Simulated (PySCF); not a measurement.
PySCF 2.14.0, B3LYP/def2-svp: C[Si@H]1OC[C@H]1[SiH3], 16 atoms. The geometry is a generated start, not checked to be a minimum at this level.

```
Item                                      Result
-------------------------------  ---------------
task                                      energy
method                                     b3lyp
basis                                   def2-svp
mol.max_memory                           7000 MB
mf.init_guess                    minao (default)
mf.DIIS                          CDIIS (default)
mf.diis_space                        8 (default)
mf.conv_tol                      1e-09 (default)
mf.grids.level                       3 (default)
basis functions (reference run)              142
grid points (reference run)               192880
```

```xyz
16

C     -1.8277     1.0793     0.2926
Si    -1.0535    -0.5118     0.7386
O     -1.1366    -1.6895    -0.4334
C      0.1810    -1.3740    -0.9717
C      0.7433    -0.6835     0.3023
Si     1.8787     0.7885    -0.0348
H     -2.9195     1.0168     0.3416
H     -1.5700     1.3923    -0.7242
H     -1.5201     1.8822     0.9700
H     -1.4087    -1.0414     2.0757
H      0.0937    -0.7596    -1.8817
H      0.7169    -2.2888    -1.2593
H      1.2456    -1.3946     0.9674
H      2.1566     1.5271     1.2217
H      3.1678     0.3287    -0.6074
H      1.2526     1.7284    -0.9973
```
Charge 0, spin multiplicity 1.

The reference run uses exact four-centre integrals. Single runs; times are not shown.

Measured:

```tsv
setting	energy against the reference
COSX exchange (sgx_fit, pjs) with fitted J, mf.with_df.grids_level_i = 1, mf.with_df.grids_level_f = 4	−0.32 meV/atom
COSX exchange (sgx_fit, pjs) with fitted J, mf.with_df.grids_level_i = 1, mf.with_df.grids_level_f = 3	−0.31 meV/atom
COSX exchange (sgx_fit, pjs) with fitted J, mf.with_df.grids_level_i = 1, mf.with_df.grids_level_f = 2 (default)	−0.30 meV/atom
```

Problem. Estimate the difference from the reference for COSX exchange (sgx_fit, pjs) with fitted J, mf.with_df.grids_level_i = 1, mf.with_df.grids_level_f = 1.

Solution. energy against the reference: −0.24 meV/atom. Total energies are compared; such shifts often cancel in part in energy differences. sgx_fit (COSX, pjs=True) fits J as well, so its difference is the sum of the grid's shift in exchange and the fit's in Coulomb.
